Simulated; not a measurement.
Consider a (110) superlattice of 7 layers of Ge and 7 of CuBr (Ge in the diamond type, CuBr in the zinc blende type), in-plane lattice that of Ge; the cell holds Ge14Cu7Br7; the substrate's cell, relaxed on its own mesh, departs from cubic by 0.3 %.

Calculation: PBE (plane waves to 420 eV, PAW). Scalar-relativistic, without spin–orbit coupling; PBE gaps are too small against experiment. Its k-point mesh 8×6×1, Fermi–Dirac width 0.01 eV.

Predict its period and gap.


- period: 28.66 Å
- in-plane lattice vector: 4.078 Å
- strain of bulk CuBr held on this lattice, in plane and along the normal: +0.77 and +0.49 %, then -0.61 %
- PBE gap of the superlattice over the mesh and listed points off it: closed, bands overlapping by 0.1 eV, a closing that PBE's small gaps can cause
